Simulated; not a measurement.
## Response to strain in Mo

The parent structure is Mo in the bcc (W type) structure (space group Im-3m, No. 229; a = 3.161 Å; relaxed with 0.1 eV smearing). Axes: x, y, z lie along the cube axes.

Strains are applied to the cell and any free atomic positions relax.

Level of theory: PBE, no spin-orbit coupling.

Notes on the quantities. energy relative to the base: free energy F.

| uniaxial strain ε_zz (%) | energy relative to the base (meV/atom) |
|---|---|
| -3 | 21.7 |
| -2.5 | 14.9 |
| -2 | ? |
| -1.5 | 5.3 |
| -1 | 2.3 |
| -0.5 | 0.6 |
| 0 | 0.0 |

Task: Fit ΔE = Aε² + Bε³ (ε in %) to the rows shown and predict the withheld row.

Result: Least squares on the printed values gives A = 2.28 and B = -0.045 meV/atom (largest residual 0.0 meV/atom); this predicts 9.5 meV/atom, and the run gives 9.4 meV/atom, in agreement.

Whether these cells are dynamically stable was not tested. The final runs are not spin-polarised.
